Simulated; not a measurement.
Worked example: relaxation of the atoms of the (001) slab of Te (cut from a parent of space group no. 152; 3 atoms in the cell).

Method: PBE (plane waves, PAW).

The change in words: atoms moved at random; relax: default → atoms; relax.f_tol: default → 0.1 eV/Å. Reference geometry:
```
Te
1.0
    4.52405     0.00000     0.00000
   -2.26202     3.91794     0.00000
    0.00000     0.00000    13.93340
Te
3
Cartesian
  1.16132   0.00000   5.00000
  3.94339   1.00574   6.96670
  1.68136   2.91220   8.93340
```

Reference input (self-consistent single point, DFT, PBE, plane waves, default PAW files): basis.ecutwfc = 420 eV; kpoints.mp_grid.grid = 5 5 1; hamiltonian.xc = pbe; hamiltonian.pseudopotentials = {kind: paw} (the program's default PAW files); scf.occupations.method = gaussian; scf.occupations.width = 0.2 eV. This run's input differs from it in these lines:

Input:
```diff
@@ -6,5 +6,5 @@
   atoms:
-    - { symbol: Te, position: [0.256700, 0.000000, 0.358850] }
-    - { symbol: Te, position: [1.000000, 0.256700, 0.500000] }
-    - { symbol: Te, position: [0.743300, 0.743300, 0.641150] }
+    - { symbol: Te, position: [0.261015, 0.006940, 0.360438] }
+    - { symbol: Te, position: [0.998006, 0.250901, 0.500256] }
+    - { symbol: Te, position: [0.740978, 0.742159, 0.639307] }
 basis:
@@ -18,2 +18,4 @@
   occupations: { method: gaussian, width: 0.2 }
+relax:
+  f_tol: 0.1
 output:
```

Output, abridged:

```
   [... SCF lines of the steps left out ...]
relax step   1: F+E_penalty+E_count = -20938.98532717 eV  Δ(F+E_penalty+E_count) = +0.000e0 eV  max|allowed force component| = 4.717e-1 eV/Å  Δτ_max = 0.0000 Å  (6 SCF iters, dr2 threshold 1.00e-4 eV, accepted)
relax step   2: F+E_penalty+E_count = -20939.16985530 eV  Δ(F+E_penalty+E_count) = -1.845e-1 eV  max|allowed force component| = 4.763e-1 eV/Å  Δτ_max = 0.1966 Å  (5 SCF iters, dr2 threshold 1.39e-5 eV, accepted)
   [... lines left out ...]
relax step   5: F+E_penalty+E_count = -20939.38400828 eV  Δ(F+E_penalty+E_count) = -4.623e-2 eV  max|allowed force component| = 2.276e-1 eV/Å  Δτ_max = 0.1762 Å  (6 SCF iters, dr2 threshold 4.51e-5 eV, accepted)
relax step   6: F+E_penalty+E_count = -20939.39551203 eV  Δ(F+E_penalty+E_count) = -1.150e-2 eV  max|allowed force component| = 5.295e-3 eV/Å  Δτ_max = 0.0519 Å  (4 SCF iters, dr2 threshold 2.68e-5 eV, accepted)
relax step   7: F+E_penalty+E_count = -20939.39551318 eV  Δ(F+E_penalty+E_count) = -1.155e-6 eV  max|allowed force component| = 5.281e-3 eV/Å  Δτ_max = 0.0000 Å  (4 SCF iters, accepted)
Stability not checked: this state was not tested for a lower state beside it, because too few of the mixer's solves of this state at the end of the SCF gave a …
Free energy (F): -20939.395513 eV
Internal energy: -20939.386411 eV  (E = F + TS)
E sigma→0 (E₀):  -20939.390962 eV
Entropy (-TS):   -0.009102 eV (-3.034 meV/atom)
Fermi energy:    0.248938 eV
--- Forces (eV/Å), atoms counted from 1 ---
  atom   1  Te     0.00104868    -0.00181467    -0.00528198
  atom   2  Te    -0.00154776     0.00125361     0.00122320
  atom   3  Te     0.00049279     0.00057316     0.00405613
--- Stress (GPa, compression-positive) ---
       -1.238554      -0.000338      -0.000602
       -0.000338      -1.241467       0.002587
   [... lines left out ...]
  F+E_penalty+E_count = -20939.39551318 eV   max|allowed force component| = 5.281e-3 eV/Å
  atoms:
    - { symbol: Te, position: [0.33331093189578126, 0.00015168934786440584, 0.3801377472037354] }
    - { symbol: Te, position: [1.0000887650721078, 0.3331802142966102, 0.4999920363850004] }
    - { symbol: Te, position: [0.6665993030321109, 0.6666680963555254, 0.6198712164112641] }
```

The run converged.  The full log also holds: “iter 5 did not close the SCF: its close was put off for the readings that it lacked (scf_convergence_deferred on its scf_iter line)”.

Summary of the result:
* **Free energy E − TS (on the zero of these files)**: -20939.3955 eV
* **Pressure averaged over the cell with its vacuum**: -0.82 GPa
* **Largest force (vector length)**: 0.006 eV/Å
* **Relaxation steps**: 7

The starting cell comes from a database of computed structures (which also holds hypothetical and non-ambient phases and stackings), without a prior relaxation at this level. The slab is cut from that crystal, and its faces start unrelaxed. Its lattice was rescaled in the plane by a random factor within 2.5 % of one. For this run, on top of that: atoms moved at random. Spin polarisation is off, though cut faces can carry moments.
